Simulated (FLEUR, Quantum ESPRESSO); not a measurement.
A FLEUR input for a self-consistent single point of LaF₃ (P1, 8 atoms in the cell) (DFT, LDA (Vosko-Wilk-Nusair), all-electron FLAPW (FLEUR), scalar-relativistic valence):

Input of the input generator:

```
LaF3
&input film=f /
7.8420986568 0.0000000461 0.0000000000
-3.9210493683 6.7914566327 0.0000000000
0.0000000000 0.0000000000 13.8450784521
1.0
1.0 1.0 1.0

8
57 0.6549430000 0.3190470000 0.7570750000
57 0.3357000000 0.6615130000 0.2564200000
9 0.3631920000 0.7089040000 0.9208150000
9 0.6396300000 0.2985880000 0.0733570000
9 0.6693590000 0.3310540000 0.4107370000
9 0.3424850000 0.6904030000 0.5829080000
9 0.0021130000 0.0043170000 0.2537970000
9 -0.0074220000 -0.0138260000 0.7448920000

&comp jspins=1 /
&exco xctyp='vwn' /
&kpt div1=4 div2=4 div3=2 gamma=t /
&end /
```

```xml
<?xml version="1.0" encoding="UTF-8" standalone="no"?>
<fleurInput fleurInputVersion="0.39">
   <comment>
      LaF3                                                                                                
   </comment>
   <calculationSetup>
      <cutoffs Kmax="4.1" Gmax="16.4" GmaxXC="16.4" numbands="0"/>
      <scfLoop itmax="100" minDistance="0.00001" maxIterBroyd="15" imix="Anderson" alpha="0.05" precondParam="0.0" spinf="2.0"/>
      <coreElectrons ctail="T" frcor="F" kcrel="0" coretail_lmax="0"/>
      <xcFunctional name="vwn" relativisticCorrections="F"/>
      <magnetism jspins="1"/>
      <soc l_soc="F" theta="0.0" phi="0.0" spav="F"/>
      <expertModes spex="0" secvar="F"/>
      <geometryOptimization l_f="T" forcealpha="1.0" forcemix="BFGS" epsdisp="0.00001" epsforce="0.00001"/>
      <ldaU l_linMix="F" mixParam="0.05" spinf="1.0"/>
   </calculationSetup>
   <cell>
      <bzIntegration valenceElectrons="64.0" mode="hist" fermiSmearingEnergy="0.0001">
         <kPointListSelection listName="default-1"/>
         <!-- k-points included here -->
         <xi:include xmlns:xi="http://www.w3.org/2001/XInclude" href="kpts.xml"> </xi:include>
      </bzIntegration>
      <!-- symmetry operations included here -->
      <xi:include xmlns:xi="http://www.w3.org/2001/XInclude" href="sym.xml"> </xi:include>
      <bulkLattice scale="1.0">
         <bravaisMatrix>
            <row-1>    7.8420986568000002     0.0000000461000000     0.0000000000000000</row-1>
            <row-2>   -3.9210493682999998     6.7914566327000001     0.0000000000000000</row-2>
            <row-3>    0.0000000000000000     0.0000000000000000    13.8450784520999992</row-3>
         </bravaisMatrix>
      </bulkLattice>
   </cell>
   <atomSpecies>
      <species name="Lanthanum (La)" element="La" atomicNumber="57">
         <mtSphere radius="2.62" gridPoints="903" logIncrement="0.015"/>
         <atomicCutoffs lmax="10" lnonsphr="8"/>
         <electronConfig flipSpins="F">
            <coreConfig>(1s1/2) (2s1/2) (2p1/2) (2p3/2) (3s1/2) (3p1/2) (3p3/2) (4s1/2) (3d3/2) (3d5/2) (4p1/2) (4p3/2) (4d3/2) (4d5/2)</coreConfig>
            <valenceConfig>(5s1/2) (5p1/2) (5p3/2) (6s1/2) (5d3/2) (5d5/2)</valenceConfig>
            <stateOccupation state="(5d3/2)" spinUp="0.2" spinDown="0.2"/>
            <stateOccupation state="(5d5/2)" spinUp="0.3" spinDown="0.3"/>
         </electronConfig>
         <energyParameters s="6" p="6" d="5" f="4"/>
         <lo type="SCLO" l="0" n="5" eDeriv="0"/>
         <lo type="SCLO" l="1" n="5" eDeriv="0"/>
      </species>
      <species name="Fluorine (F)" element="F" atomicNumber="9">
         <mtSphere radius="1.47" gridPoints="509" logIncrement="0.021"/>
         <atomicCutoffs lmax="6" lnonsphr="4"/>
         <electronConfig flipSpins="F">
            <coreConfig>(1s1/2)</coreConfig>
            <valenceConfig>(2s1/2) (2p1/2) (2p3/2)</valenceConfig>
            <stateOccupation state="(2p1/2)" spinUp="0.8333333333333" spinDown="0.8333333333333"/>
            <stateOccupation state="(2p3/2)" spinUp="1.6666666666667" spinDown="1.6666666666667"/>
         </electronConfig>
         <energyParameters s="2" p="2" d="3" f="4"/>
      </species>
   </atomSpecies>
   <atomGroups>
      <atomGroup species="Lanthanum (La)">
         <relPos label="                   1">-.3450570000 .3190470000 -.2429250000</relPos>
         <force calculate="T" relaxXYZ="TTT"/>
      </atomGroup>
      <atomGroup species="Lanthanum (La)">
         <relPos label="                   2">.3357000000 -.3384870000 .2564200000</relPos>
         <force calculate="T" relaxXYZ="TTT"/>
      </atomGroup>
      <atomGroup species="Fluorine (F)">
         <relPos label="                   3">.3631920000 -.2910960000 -.0791850000</relPos>
         <force calculate="T" relaxXYZ="TTT"/>
      </atomGroup>
      <atomGroup species="Fluorine (F)">
         <relPos label="                   4">-.3603700000 .2985880000 .0733570000</relPos>
         <force calculate="T" relaxXYZ="TTT"/>
      </atomGroup>
      <atomGroup species="Fluorine (F)">
         <relPos label="                   5">-.3306410000 .3310540000 .4107370000</relPos>
         <force calculate="T" relaxXYZ="TTT"/>
      </atomGroup>
      <atomGroup species="Fluorine (F)">
         <relPos label="                   6">.3424850000 -.3095970000 -.4170920000</relPos>
         <force calculate="T" relaxXYZ="TTT"/>
      </atomGroup>
      <atomGroup species="Fluorine (F)">
         <relPos label="                   7">.0021130000 .0043170000 .2537970000</relPos>
         <force calculate="T" relaxXYZ="TTT"/>
      </atomGroup>
      <atomGroup species="Fluorine (F)">
         <relPos label="                   8">-.0074220000 -.0138260000 -.2551080000</relPos>
         <force calculate="T" relaxXYZ="TTT"/>
      </atomGroup>
   </atomGroups>
   <output dos="F" band="F" slice="F">
      <checks vchk="F" cdinf="F"/>
      <bandDOS minEnergy="-.5*Htr" maxEnergy="0.5*Htr" sigma="0.015" storeEVData="T"/>
      <vacuumDOS vacdos="F" integ="F" star="F" nstars="0" locx1="0.0" locy1="0.0" locx2="0.0" locy2="0.0" nstm="0" tworkf="0.0"/>
      <unfoldingBand unfoldBand="F" supercellX="1" supercellY="1" supercellZ="1"/>
      <plotting iplot="0" polar="F">
         <plot TwoD="T" vec1="  1.0  0.0  0.0" vec2="  0.0  1.0  0.0" vec3="  0.0  0.0  1.0" zero="  0.0  0.0  0.0" file="plot"/>
      </plotting>
      <chargeDensitySlicing numkpt="0" minEigenval="0.0" maxEigenval="0.0" nnne="0" pallst="F"/>
      <specialOutput eonly="F"/>
      <magneticCircularDichroism mcd="F" energyLo="-10.0" energyUp="0.0"/>
   </output>
  <!-- We include the file relax.xml here to enable relaxations (see documentation) -->
  <xi:include xmlns:xi="http://www.w3.org/2001/XInclude" href="relax.xml"> <xi:fallback/> </xi:include>
</fleurInput>
```

**Question.** Translate this input to Quantum ESPRESSO.

**Answer.** One input that does it (others would too):

```fortran
&CONTROL
    calculation = 'scf'
    prefix = 'scf'
    outdir = './out'
    pseudo_dir = './'
    tprnfor = .true.
    tstress = .true.
/
&SYSTEM
    ibrav = 0
    celldm(1) = 7.8420988555
    nat = 8
    ntyp = 2
    ecutwfc = 40
    ecutrho = 200
    occupations = 'fixed'
    nbnd = 34
/
&ELECTRONS
    conv_thr = 1e-10
/
ATOMIC_SPECIES
La   138.9055  la_lda_v1.uspp.F.UPF
F     18.9984  f_lda_v1.4.uspp.F.UPF
ATOMIC_POSITIONS {crystal}
La    0.6549430000    0.3190470000    0.7570750000
La    0.3357000000    0.6615130000    0.2564200000
F     0.3631920000    0.7089040000    0.9208150000
F     0.6396300000    0.2985880000    0.0733570000
F     0.6693590000    0.3310540000    0.4107370000
F     0.3424850000    0.6904030000    0.5829080000
F     0.0021130000    0.0043170000    0.2537970000
F    -0.0074220000   -0.0138260000    0.7448920000
K_POINTS {automatic}
4 4 2  0 0 0
CELL_PARAMETERS {alat}
   1.0000000000     0.0000000000     0.0000000000
  -0.5000000000     0.8660253599     0.0000000000
   0.0000000000     0.0000000000     1.7654812452
```

Basis, cutoffs, solver keys and any potentials are the target program's own. This input uses DFT, LDA (PZ), plane waves, GBRV 1.5 ultrasoft (LDA) pseudopotentials. LDA parametrisations can differ slightly between programs.

The starting cell comes from a database of computed structures (which also holds hypothetical and non-ambient phases and stackings), without a prior relaxation at this level. Its atoms were displaced at random from the sites of space group no. 194.
